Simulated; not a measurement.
Take PbSe in the rock salt structure (space group Fm-3m, No. 225; a = 6.1016 Å) as the base. Axes: x, y, z lie along the cube axes.

Computed with an electronic-structure code, PBEsol, PAW, cutoff 420 eV, no spin-orbit coupling.

Base values:

| Property | Result |
|---|---|
| Smallest direct gap | 0.17 eV |
| Shortest interatomic distance | 3.051 Å |
| Valley order | L along ⟨111⟩ 0.17 eV; a point along ⟨110⟩, about 0.6 Å⁻¹ from Γ 1.03 eV |

Now apply this change: tensile biaxial strain of 0.83 % in the plane normal to [111], as in epitaxy on a mismatched substrate; the out-of-plane cell vector and the atoms relax.

Question: What happens to the out-of-plane strain, in-plane stress, smallest direct gap, shortest interatomic distance and valley order?

Answer: The out-of-plane strain is -0.91 %; the mean in-plane stress (compression positive) comes out as -0.6 GPa; the smallest direct gap rises by 0.02 eV, from 0.17 eV to 0.19 eV; the shortest interatomic distance goes up by 0.008 Å, from 3.051 Å to 3.059 Å; the valley order (the lowest conduction-band minima on the path, energy above the VBM, named in the base's zone) changes from L along ⟨111⟩ 0.17 eV; a point along ⟨110⟩, about 0.6 Å⁻¹ from Γ 1.03 eV to L along [111] 0.09 eV; L along [1-11] 0.19 eV; a point along [01-1], about 0.6 Å⁻¹ from Γ 1.07 eV.

Spin-orbit coupling, missing from the scalar runs, can matter with Pb. Stability against distortions was not tested. A zero or small gap of PbSe can be the functional's error rather than a property of the material.
